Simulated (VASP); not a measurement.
**Li2S: stress against strain**

Li2S (antifluorite, Fm-3m, 15.511 Å³/atom and stress up to 0.21 GPa in the relaxed cell, cube axes along x, y and z) under an equal strain ε along x and y, with z held. PBE in VASP (plane waves, PAW), 600 eV, 10×10×10 Γ-centred mesh, Gaussian smearing 0.05 eV; ions are relaxed, or left where forces stay under 0.02 eV/Å, within the symmetry of each cell. Stress is positive for a compressed cell.

Here s stands for strain and y for stress xx.

```
strain (%)  stress xx (GPa)
----------  ---------------
-1.50                  1.42
-1.00                  0.86
-0.50                  0.32
0.00                  -0.21
0.50                  -0.71
1.00                  -1.19
1.50                  -1.65
3.00                      ?
```

### Question
Fit y against s with a straight line, and predict the withheld value at s = 3.00.

### Answer
Means: s 0, y -0.166. About the means, the sum of products is -7.1700 and the sum of squares of s is 7.0000; the slope is their ratio. Least squares gives y = -0.166 - 1.0243·s. Residuals (row less fit): 0.050, 0.002, -0.026, -0.044, -0.032, 0.000, 0.052; standard error 0.042 (degrees of freedom: 5). The slope gives the elastic constants C11 + C12 = 102 ± 2 GPa (± standard error of the fit, which holds the terms cut off). At the withheld row, y = -0.166 - 1.0243 × 3.0 = -3.239 GPa. The calculation gives -2.93 GPa, 0.309 GPa above the prediction (7.1 % of the range of y with the withheld row included). The row lies outside the fitted rows, so this is an extrapolation. From the scatter of the fitted rows alone, a prediction at this place has a standard error of 0.066 GPa, so the miss is 4.7 times that.

A polynomial of degree 2 through the 12 other runs of the series gives -2.92 there, so most of the miss is curvature that the fit leaves out. Rows are the converged runs of the series near zero and its far end, less any whose ions stayed unrelaxed beside relaxed ones; series whose fitted rows scatter by over a few per cent of the range, as at a crossing or softening among them, aren't shown in this form. Most that stay on the fit to the last digits aren't either.
